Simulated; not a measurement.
The starting structures come from a database of crystals and need not be the phases stable at ambient conditions.

**Evanescent states of PbS (R3m, rock salt, 2 atoms a cell, 26.1 Å³ an atom) along the normal of (100) in hexagonal axes**

The hexagonal c axis is a body diagonal of the rock-salt cube, so this plane holds that diagonal and is not the cube face.

Calculation: r2SCAN (plane waves, PAW).

The gap is the functional's own, uncorrected, and κ follows it; spin-orbit coupling is left out. Mid-gap values are interpolated between the computed energies.

Energies count from the valence-band top; κ is the least over a 8×4 mesh across the current.

```
E (eV)  κ (1/Å)  where
------  -------  -----
0.03      0.028  off Γ
0.07      0.047  off Γ
0.12      0.059  off Γ
0.17      0.069  off Γ
0.23      0.076  off Γ
0.28      0.081  off Γ
0.33      0.083  off Γ
0.38      0.080  off Γ
0.42      0.076  off Γ
0.47      0.068  off Γ
0.53      0.057  off Γ
0.57      0.039  off Γ
```

Question: How thick must the barrier be to attenuate the transmission by 10^8 when the electrodes' Fermi level lies at 0.17 eV, and what attenuation does that film give at 0.28 eV?

Answer: d = 8 ln 10 / (2 × 0.069) = 133.5 Å. At 0.28 eV it gives 8 × 0.081/0.069 = 9.4 decades.
